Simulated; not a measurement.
A 95-atom cell of Si on the Al site + N vacancy in wurtzite AlN, charge −1, off equilibrium (a step of a relaxation). All values below come from PBE, PAW (plane waves to 420 eV). 2×2×2 shifted k-points, spin-polarised from a moment of 1 μB. The relaxation began from the geometry relaxed at the charge before, with small random moves.

```
95
Lattice="9.391 0.000 0.000 0.000 10.844 0.000 0.000 0.000 10.036" Properties=species:S:1:pos:R:3 pbc="T T T"
Si    -0.022     1.853     5.055
Al    -0.012     3.691     2.562
Al     1.528     0.934     2.501
Al     1.342     4.544     4.949
N     -0.003     1.843     1.868
N      1.469     0.914     4.465
N      1.577     4.528     1.821
Al    -0.002     1.809     9.992
Al     0.010     3.570     7.416
Al     1.581     0.854     7.527
Al     1.564     4.505     9.965
N     -0.002     1.685     6.932
N      0.002     3.593     9.347
N      1.575     0.892     9.437
N      1.585     4.513     6.911
Al     0.009     7.197     4.987
Al    -0.003     9.031     2.501
Al     1.562     6.318     2.496
Al     1.549     9.920     5.014
N      0.000     7.234     1.880
N      0.001     9.020     4.415
N      1.613     6.394     4.396
N      1.561     9.955     1.921
Al     0.001     7.216    10.009
Al     0.002     9.014     7.521
Al     1.572     6.306     7.486
Al     1.565     9.935    10.037
N      0.004     7.223     6.910
N      0.001     9.032     9.437
N      1.567     6.325     9.403
N      1.575     9.904     6.931
Al     3.087     1.841     5.010
Al     3.101     3.630     2.491
Al     4.695     0.912     2.506
Al     4.702     4.513     4.973
N      3.121     1.801     1.915
N      3.053     3.638     4.397
N      4.687     0.939     4.423
N      4.695     4.508     1.899
Al     3.132     1.806    10.031
Al     3.130     3.614     7.487
Al     4.694     0.901     7.517
Al     4.698     4.502    10.020
N      3.123     1.789     6.924
N      3.143     3.596     9.405
N      4.695     0.895     9.435
N      4.701     4.500     6.889
Al     3.152     7.245     5.003
Al     3.129     9.040     2.499
Al     4.699     6.321     2.482
Al     4.696     9.971     5.014
N      3.130     7.234     1.891
N      3.139     9.069     4.415
N      4.696     6.327     4.395
N      4.696     9.947     1.909
Al     3.129     7.214    10.017
Al     3.138     9.019     7.523
Al     4.700     6.299     7.503
Al     4.698     9.933    10.034
N      3.146     7.226     6.918
N      3.132     9.030     9.439
N      4.697     6.311     9.420
N      4.698     9.936     6.931
Al     6.301     1.833     5.002
Al     6.293     3.626     2.480
Al     7.857     0.934     2.509
Al     8.078     4.503     4.925
N      6.266     1.802     1.910
N      6.338     3.631     4.399
N      7.893     0.874     4.466
N      7.798     4.537     1.809
Al     6.261     1.804    10.024
Al     6.272     3.604     7.475
Al     7.813     0.851     7.526
Al     7.830     4.506     9.956
N      6.267     1.783     6.917
N      6.254     3.597     9.396
N      7.817     0.888     9.437
N      7.831     4.501     6.885
Al     6.253     7.225     4.997
Al     6.264     9.037     2.501
Al     7.833     6.314     2.495
Al     7.829     9.900     5.022
N      6.261     7.237     1.887
N      6.245     9.051     4.414
N      7.796     6.372     4.393
N      7.827     9.954     1.917
Al     6.267     7.212    10.014
Al     6.253     9.011     7.522
Al     7.832     6.298     7.473
Al     7.826     9.933    10.039
N      6.254     7.218     6.915
N      6.261     9.028     9.437
N      7.829     6.322     9.392
N      7.817     9.897     6.929
```

**Question.** Which atoms (counted from 1) feel the largest forces, and how much energy is released by the end of this relaxation?

**Answer.** 
```
atom     Fx     Fy     Fz  size (eV/Å)
----  -----  -----  -----  -----------
Si1   -0.12   0.26   0.28         0.40
N6     0.23  -0.09  -0.20         0.32
Al4    0.27   0.01   0.03         0.28
Al9   -0.02   0.20  -0.16         0.26
Al2   -0.09   0.03  -0.22         0.24
```
Relaxation lowers the energy by 0.071 eV.
